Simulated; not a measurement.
## A computed series for Mg2Ge: response to strain

Consider Mg2Ge in the anti-fluorite structure (space group Fm-3m, No. 225).

```xyz
3
Lattice="0.0000 3.2106 3.2106 3.2106 0.0000 3.2106 3.2106 3.2106 0.0000" Properties=species:S:1:pos:R:3 pbc="T T T"
Ge     0.0000     0.0000     0.0000
Mg     1.6053     1.6053     1.6053
Mg     4.8159     4.8159     4.8159
```

Cartesian axes are those of the cell as printed.

Strains are applied to the cell and any free atomic positions relax; under biaxial strain the out-of-plane vector relaxes too; under stress the whole cell relaxes.

Method: PBE/PAW, scalar-relativistic without spin-orbit coupling.

Notes on the quantities. energy relative to the base: free energy F; pressure: mean of the normal stresses, compression positive.

```csv
variant,energy relative to the base,pressure,band gap,volume per atom
base,0 meV/atom,0.0 GPa,0.17 eV,22.06 Å³
"biaxial strain −2.30 %, plane normal [001], relaxed out of plane",+9.2 meV/atom,2.0 GPa,zero,21.26 Å³
"biaxial strain +0.45 %, plane normal [001], relaxed out of plane",+0.3 meV/atom,-0.35 GPa,0.14 eV,22.22 Å³
"biaxial strain +3.20 %, plane normal [001], relaxed out of plane",+16 meV/atom,-2.2 GPa,zero,23.22 Å³
"biaxial strain −0.88 %, plane normal [111], relaxed out of plane",+1.3 meV/atom,0.72 GPa,0.12 eV,21.76 Å³
isotropic strain +2.10 %,+13 meV/atom,-2.72 GPa,0.22 eV,23.48 Å³
uniaxial strain ε_xx = −2.62 %,+5.3 meV/atom,1.4 GPa,zero,21.49 Å³
uniaxial strain ε_xx = −1.74 %,+2.3 meV/atom,0.91 GPa,0.05 eV,21.68 Å³
uniaxial strain ε_xx = +0.28 %,+0.1 meV/atom,-0.14 GPa,0.16 eV,22.13 Å³
"uniaxial stress, 2 GPa compression along x",+2.7 meV/atom,–,zero,21.78 Å³
```

A case with no gap was solved on a k-mesh chosen for an insulator, which is coarse for it. Beyond what the load breaks, stability against distortions was not tested. All final runs are without spin polarisation. Gaps under 0.05 eV, about the width of the smearing, are given as zero. The zero or small gap of Mg2Ge can change with the level of theory.
